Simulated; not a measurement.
Consider interstitial Li in Nb2O5 (C2/c), charge state +1. Method: PBE, PAW (plane waves to 420 eV).

Settings: 112 host sites, the relaxed PBE lattice, the Γ point alone, smearing 0.01 eV, spin-restricted, no image-charge correction. Energies are static. The charge state is imposed; whether it is stable for some Fermi level was not computed. Sites that were not tried may lie lower.

Barriers: single points on a 2×2×2 k-point mesh shifted by half a step at the bands' geometries.

Relaxed starting cell (atoms counted from 1):

```yaml
crystal:
  lattice:
    - [12.87999, 0.00000, 0.07874]
    - [0.00000, 9.89126, 0.00000]
    - [-2.74261, 0.00000, 10.94680]
  atoms:
    - { symbol: Nb, position: [0.35546, 0.37848, 0.12219] }
    - { symbol: Nb, position: [0.35921, 0.37061, 0.62347] }
    - { symbol: Nb, position: [0.35585, 0.86395, 0.11985] }
    - { symbol: Nb, position: [0.35901, 0.87031, 0.62415] }
    - { symbol: Nb, position: [0.14021, 0.37873, 0.37771] }
    - { symbol: Nb, position: [0.14042, 0.37797, 0.87587] }
    - { symbol: Nb, position: [0.14055, 0.87765, 0.37901] }
    - { symbol: Nb, position: [0.13997, 0.87913, 0.87715] }
    - { symbol: Nb, position: [0.14104, 0.12123, 0.12670] }
    - { symbol: Nb, position: [0.14108, 0.12085, 0.62705] }
    - { symbol: Nb, position: [0.13829, 0.62132, 0.12868] }
    - { symbol: Nb, position: [0.14032, 0.62001, 0.62787] }
    - { symbol: Nb, position: [0.35612, 0.12681, 0.37419] }
    - { symbol: Nb, position: [0.35825, 0.12978, 0.87182] }
    - { symbol: Nb, position: [0.35886, 0.62859, 0.37554] }
    - { symbol: Nb, position: [0.35919, 0.62881, 0.87115] }
    - { symbol: O, position: [0.20471, 0.46657, 0.06525] }
    - { symbol: O, position: [0.20450, 0.46536, 0.56438] }
    - { symbol: O, position: [0.20465, 0.96553, 0.06353] }
    - { symbol: O, position: [0.20534, 0.96587, 0.56412] }
    - { symbol: O, position: [0.29633, 0.28261, 0.43657] }
    - { symbol: O, position: [0.29433, 0.28450, 0.93320] }
    - { symbol: O, position: [0.29546, 0.78370, 0.43703] }
    - { symbol: O, position: [0.29589, 0.78489, 0.93642] }
    - { symbol: O, position: [0.29829, 0.21653, 0.18305] }
    - { symbol: O, position: [0.29474, 0.21549, 0.68569] }
    - { symbol: O, position: [0.29520, 0.71462, 0.18808] }
    - { symbol: O, position: [0.29534, 0.71545, 0.68673] }
    - { symbol: O, position: [0.20713, 0.03239, 0.31451] }
    - { symbol: O, position: [0.20492, 0.03341, 0.81496] }
    - { symbol: O, position: [0.20478, 0.53338, 0.31526] }
    - { symbol: O, position: [0.20453, 0.53361, 0.81423] }
    - { symbol: O, position: [0.99956, 0.44293, 0.37418] }
    - { symbol: O, position: [0.99955, 0.44333, 0.87538] }
    - { symbol: O, position: [0.00009, 0.94342, 0.37507] }
    - { symbol: O, position: [0.99929, 0.94353, 0.87520] }
    - { symbol: O, position: [0.00038, 0.05644, 0.12537] }
    - { symbol: O, position: [0.00037, 0.05477, 0.62559] }
    - { symbol: O, position: [0.99867, 0.55418, 0.12495] }
    - { symbol: O, position: [0.99956, 0.55534, 0.62471] }
    - { symbol: O, position: [0.11200, 0.22410, 0.49152] }
    - { symbol: O, position: [0.11204, 0.22499, 0.99171] }
    - { symbol: O, position: [0.11211, 0.72516, 0.49266] }
    - { symbol: O, position: [0.11216, 0.72509, 0.99366] }
    - { symbol: O, position: [0.39112, 0.02996, 0.01203] }
    - { symbol: O, position: [0.38958, 0.02379, 0.50877] }
    - { symbol: O, position: [0.38875, 0.52637, 0.00822] }
    - { symbol: O, position: [0.38833, 0.52450, 0.51034] }
    - { symbol: O, position: [0.38875, 0.47568, 0.26018] }
    - { symbol: O, position: [0.38837, 0.47415, 0.75904] }
    - { symbol: O, position: [0.38932, 0.97799, 0.25098] }
    - { symbol: O, position: [0.38783, 0.97462, 0.75911] }
    - { symbol: O, position: [0.11436, 0.27376, 0.24262] }
    - { symbol: O, position: [0.11065, 0.27483, 0.74058] }
    - { symbol: O, position: [0.11162, 0.77392, 0.24307] }
    - { symbol: O, position: [0.11190, 0.77386, 0.74275] }
    - { symbol: Nb, position: [0.85881, 0.12101, 0.12317] }
    - { symbol: Nb, position: [0.85974, 0.11997, 0.62408] }
    - { symbol: Nb, position: [0.85731, 0.62018, 0.12265] }
    - { symbol: Nb, position: [0.85825, 0.62056, 0.62327] }
    - { symbol: Nb, position: [0.64381, 0.12858, 0.38203] }
    - { symbol: Nb, position: [0.64107, 0.12805, 0.87714] }
    - { symbol: Nb, position: [0.64048, 0.62810, 0.37747] }
    - { symbol: Nb, position: [0.64106, 0.62758, 0.87684] }
    - { symbol: Nb, position: [0.64012, 0.37153, 0.12724] }
    - { symbol: Nb, position: [0.64078, 0.37101, 0.62763] }
    - { symbol: Nb, position: [0.64180, 0.86999, 0.12779] }
    - { symbol: Nb, position: [0.64088, 0.86996, 0.62784] }
    - { symbol: Nb, position: [0.85809, 0.37769, 0.37361] }
    - { symbol: Nb, position: [0.85871, 0.37790, 0.87307] }
    - { symbol: Nb, position: [0.85874, 0.87701, 0.37265] }
    - { symbol: Nb, position: [0.85828, 0.87788, 0.87336] }
    - { symbol: O, position: [0.70386, 0.21655, 0.06549] }
    - { symbol: O, position: [0.70442, 0.21501, 0.56423] }
    - { symbol: O, position: [0.70412, 0.71527, 0.06424] }
    - { symbol: O, position: [0.70466, 0.71529, 0.56461] }
    - { symbol: O, position: [0.79490, 0.03243, 0.43587] }
    - { symbol: O, position: [0.79440, 0.03304, 0.93625] }
    - { symbol: O, position: [0.79448, 0.53310, 0.43563] }
    - { symbol: O, position: [0.79394, 0.53290, 0.93581] }
    - { symbol: O, position: [0.79355, 0.46544, 0.18547] }
    - { symbol: O, position: [0.79470, 0.46534, 0.68609] }
    - { symbol: O, position: [0.79444, 0.96576, 0.18612] }
    - { symbol: O, position: [0.79486, 0.96559, 0.68605] }
    - { symbol: O, position: [0.70474, 0.28360, 0.31598] }
    - { symbol: O, position: [0.70439, 0.28291, 0.81443] }
    - { symbol: O, position: [0.70383, 0.78403, 0.31427] }
    - { symbol: O, position: [0.70446, 0.78278, 0.81458] }
    - { symbol: O, position: [0.49945, 0.18873, 0.36841] }
    - { symbol: O, position: [0.49930, 0.19359, 0.87473] }
    - { symbol: O, position: [0.49977, 0.69338, 0.37621] }
    - { symbol: O, position: [0.49962, 0.69360, 0.87472] }
    - { symbol: O, position: [0.49770, 0.30187, 0.12490] }
    - { symbol: O, position: [0.49978, 0.30479, 0.62460] }
    - { symbol: O, position: [0.49929, 0.80646, 0.12440] }
    - { symbol: O, position: [0.49983, 0.80510, 0.62598] }
    - { symbol: O, position: [0.61146, 0.47416, 0.49217] }
    - { symbol: O, position: [0.61019, 0.47452, 0.99212] }
    - { symbol: O, position: [0.61158, 0.97409, 0.49257] }
    - { symbol: O, position: [0.61143, 0.97535, 0.99346] }
    - { symbol: O, position: [0.88736, 0.27416, 0.00844] }
    - { symbol: O, position: [0.88802, 0.27398, 0.50878] }
    - { symbol: O, position: [0.88760, 0.77385, 0.00841] }
    - { symbol: O, position: [0.88792, 0.77385, 0.50790] }
    - { symbol: O, position: [0.88770, 0.22458, 0.25830] }
    - { symbol: O, position: [0.88813, 0.22421, 0.75885] }
    - { symbol: O, position: [0.88735, 0.72401, 0.25798] }
    - { symbol: O, position: [0.88775, 0.72438, 0.75832] }
    - { symbol: O, position: [0.60937, 0.02862, 0.24024] }
    - { symbol: O, position: [0.61150, 0.02390, 0.74247] }
    - { symbol: O, position: [0.61037, 0.52404, 0.24214] }
    - { symbol: O, position: [0.61098, 0.52406, 0.74168] }
    - { symbol: Li, position: [0.47094, 0.11400, 0.16510] }
```
Cell charge +1.

End state 1 differs by these moves (Å; atoms that move under 0.08 Å are left out):

```tsv
atom	element	Δx	Δy	Δz
1	Nb	0.05	-0.07	0.02
51	O	-0.03	-0.03	0.07
65	Nb	0.05	0.07	0.02
89	O	-0.01	0.05	0.08
90	O	-0.01	-0.05	0.08
100	O	-0.03	0.03	0.07
113	Li	0.96	0.00	-0.86
```

Problem. What is the computed forward and backward barriers to end state 1 (PBE, PAW)?

Solution. forward 0.081 eV, backward 0.081 eV; at the saddle point atom 113 has neighbours 3 O at 1.89 Å. The saddle point's order was not checked, and it lies on a symmetry element of the cell, where a band can be held.

End state 2 differs by these moves (Å; atoms that move under 0.08 Å are left out):

```tsv
atom	element	Δx	Δy	Δz
1	Nb	0.04	-0.08	0.01
51	O	-0.02	-0.08	0.10
63	Nb	0.04	-0.08	0.01
89	O	-0.01	0.04	0.09
95	O	-0.01	0.04	0.09
109	O	-0.02	-0.08	0.10
113	Li	0.27	-2.27	1.87
```

Problem. Estimate the forward and backward barriers to end state 2 that PBE, PAW returns for this input.

Solution. forward 1.14 eV, backward 1.14 eV; at the saddle point atom 113 has neighbours 2 O at 1.75, 2 O at 2.11 Å. The saddle point's order was not checked, and it lies on a symmetry element of the cell, where a band can be held.

End state 3 differs by these moves (Å; atoms that move under 0.08 Å are left out):

```
atom  element     Δx     Δy     Δz
----  -------  -----  -----  -----
1          Nb   0.04  -0.08   0.02
3          Nb   0.00   0.09   0.01
9          Nb  -0.20  -0.02   0.14
14         Nb   0.22   0.00  -0.12
37          O  -0.10  -0.08  -0.01
42          O   0.02  -0.05   0.09
45          O  -0.07  -0.01  -0.13
53          O  -0.08   0.00   0.03
57         Nb  -0.09   0.03   0.02
62         Nb   0.10  -0.03  -0.01
89          O  -0.01   0.06   0.08
90          O   0.11   0.08   0.03
113        Li  -2.47   0.07  -1.96
```

Problem. What is the computed forward and backward barriers to end state 3 (PBE, PAW)?

Solution. forward 1.18 eV, backward 0.12 eV; at the saddle point atom 113 has neighbours 2 O at 1.78, O at 2.00, O at 2.12, O at 2.25 Å. The saddle point's order was not checked.
